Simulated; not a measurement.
Worked calculations on one periodic cell of amorphous Si24O56B2P2: Si24O56B2P2, 84 atoms, volume 1249.8 Å³, made by a melt-quench on the CHGNet potential and relaxed with DFT. O atoms were pushed apart under 1.9 Å during the dynamics, to hinder bonds among them. It is a model cell: composition and starting density were chosen by hand, and all elements were melted together. Cycles of charging were run to anneal it. The numbers are results of PBE, scalar-relativistic without spin-orbit coupling (plane waves to 420 eV, PAW), not measurements. Sampling: a 2×2×2 Γ-centred mesh; Fermi-Dirac width 0.02 eV; no spin polarisation. Its volume was held where the quench left it, its shape was held as a cube, and it stands at a mean pressure of 0.7 GPa with stress components up to 1.9 GPa; the relaxation ran on the zone centre alone. Its density went from a set 2.20 to 2.20 g/cm³. The cell is small and was quenched far faster than a real film, so it is one sample of the glass.

**Question.** Count formal charges (Si +4, O -2, B +3, P +5). What does the count lead one to expect at the Fermi level, and what does the calculation give?

**Answer.** 24 × (+4) + 56 × (-2) + 2 × (+3) + 2 × (+5) = 0. The charges balance, so the anion-derived valence states can be full and a gap can open. On this mesh the highest filled and lowest empty level lie 2.90 eV apart; localised defect or tail levels set that (at the zone centre the more localised edge state sits most on one O atom with neighbours Si 1.55 Å), and the nearest spread-out levels lie 5.5 eV apart.

Four energies for an added electron at PBE on the zone centre alone (charged cells in a uniform background, spin-polarised): neutral at the neutral geometry -48936.271 eV; charged at the neutral geometry -48930.124 eV; charged and relaxed -48930.145 eV; neutral at the charged geometry -48936.249 eV.

**Question.** Find the two relaxation energies and their sum, the reorganisation energy.

**Answer.** On charging: -48930.124 − (-48930.145) = 0.021 eV. On discharging: -48936.249 − (-48936.271) = 0.022 eV. The sum is 0.043 eV. The carrier's level spreads over 74 of the 84 atoms' worth, more than a fifth of the atoms or a third of the atoms of its main element (six at least), and the sum is small, so it counts as a band carrier, whose relaxation energy shrinks as the cell grows. PBE's self-interaction favours spread-out carriers, so a hybrid can localise more.

Four energies for a hole at PBE on the zone centre alone (charged cells in a uniform background, spin-polarised): neutral at the neutral geometry -48936.271 eV; charged at the neutral geometry -48938.091 eV; charged and relaxed -48938.719 eV; neutral at the charged geometry -48935.370 eV.

**Question.** Find the two relaxation energies and their sum, the reorganisation energy.

**Answer.** On charging: -48938.091 − (-48938.719) = 0.628 eV. On discharging: -48935.370 − (-48936.271) = 0.901 eV. The sum is 1.529 eV. The carrier's level spreads over 2 of the 84 atoms' worth, so it counts as localised, most on one O atom with neighbours Si 1.55 Å (neutral geometry). The values are uncorrected: the image energy of a point charge in this cell, 2.84 × 14.40 / (2 × 10.8) = 1.9 eV before screening, is screened by electrons alone at the fixed geometry and by ions too after relaxing, and the carrier can be spread before it relaxes, so each term can be off by up to that value times 1/ε∞, some tenths of an eV. PBE's self-interaction favours spread-out carriers, so a hybrid can localise more.
